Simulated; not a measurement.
## Effect of uniaxial strain ε_zz = −2.00 % on CaSe

Take CaSe in the rock salt structure (space group Fm-3m, No. 225; a = 5.958 Å) as the base. Axes: x, y, z lie along the cube axes.

Perturbation: the cell is compressed by 2.00 % along z with no lateral relaxation; the atoms relax in the strained cell.

All numbers come from PBE/PAW, no spin-orbit coupling. Γ-centred 10×10×10 mesh, Fermi–Dirac width 0.05 eV.

The volume per atom decreases by 0.53 Å³, from 26.44 Å³ to 25.91 Å³ and the space group becomes I4/mmm (No. 139) (base: Fm-3m (No. 225)). The shortest interatomic distance falls by 6.0 pm to 291.9 pm and the energy increases by 3.8 meV/atom. The pressure (mean of the normal stresses, compression positive) goes from zero to 1.06 GPa and the band gap drops by 0.06 eV, from 2.08 eV to 2.02 eV. The gap character comes out as indirect, Γ → M and the smallest direct gap decreases by 0.07 eV to 2.93 eV. The electron mass remains 1.4 mₑ along k, 0.29 mₑ across (at X) and the valence-band top at Γ (three highest levels, from the VBM) goes from 0.00, 0.00, 0.00 eV to 0.00, -0.01, -0.01 eV. The stress (xx, yy, zz, yz, xz, xy; compression positive) comes out as (0.41, 0.41, 2.38, 0.00, 0.00, 0.00) GPa.

Cost of the whole job for the changed cell (relaxation, final SCF and bands): around 16 core-seconds (rough).

Masses are band curvatures over ±0.01 Å⁻¹ around the edge. Along k means along the line from Γ to the band edge. Whether these cells are dynamically stable was not tested. k-point labels follow each cell's own Brillouin zone.
